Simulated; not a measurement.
Consider a (10-10) superlattice of 4 layers of GaAs and 4 of InP (both in the wurtzite type), in-plane lattice that of GaAs; the cell holds Ga8As8In8P8 (GaAs and InP held in this type, which need not be the stable form). Offsets are the edge of InP less that of GaAs.

Values marked by level come from PBE (plane waves to 420 eV, PAW); HSE06 (plane waves to 420 eV, PAW). Geometries and values that name no level are of the first. Spin–orbit coupling is left out; PBE gaps are too small against experiment. Its k-point mesh 8×5×1, Fermi–Dirac width 0.01 eV. HSE06 ran on meshes of its own (5×3×3); its edges and gaps are taken over the mesh and over extra points off it, mostly where PBE has its edges.

**Question.** Predict its period, gap and band alignment.

**Answer.** period: 28.97 Å
in-plane lattice vector: 4.050 Å
strain of bulk InP held on this lattice, in plane and along the normal: -3.74 and -3.30 %, then +2.70 %
PBE gap of the superlattice over the mesh and listed points off it: 0.37 eV
valence offset, InP less GaAs (PBE): -0.11 eV
valence offset, InP less GaAs (HSE06 edges on the PBE line-up): -0.13 eV
conduction offset, InP less GaAs (HSE06 edges on the PBE line-up): +0.25 eV
alignment (HSE06 edges on the PBE line-up): type I (straddling)
